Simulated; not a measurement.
Consider Sc in the hcp (Mg type) structure (space group P6_3/mmc, No. 194; relaxed with 0.1 eV smearing).

```
CELL_PARAMETERS angstrom
      3.31800     0.00000     0.00000
     -1.65900     2.87347     0.00000
      0.00000     0.00000     5.18602
ATOMIC_POSITIONS crystal
  Sc 0.33333 0.66667 0.75000
  Sc 0.66667 0.33333 0.25000
```

Cartesian axes are those of the cell as printed.

Method: PBE (plane waves to 420 eV, PAW, no SOC), earlier PAW set.

Before the change:

```
Item                            Result
-----------------------------  -------
Shortest interatomic distance  3.224 Å
```

Perturbation: tensor shear ε_xz = −0.65 % (engineering shear γ = -0.0130), atoms relaxed at fixed cell.

**Question.** Predict the new stress, energy relative to the base and shortest interatomic distance.

**Answer.** The stress (xx, yy, zz, yz, xz, xy; compression positive) comes out as (0.0, 0.0, 0.0, 0.0, 0.4, 0.0) GPa; the energy increases by 0.4 meV/atom; the shortest interatomic distance drops by 0.017 Å to 3.207 Å.

The cells carry an imposed strain or load. Stability against distortions was not tested. The final runs are not spin-polarised.

The program is a code for electronic structure.
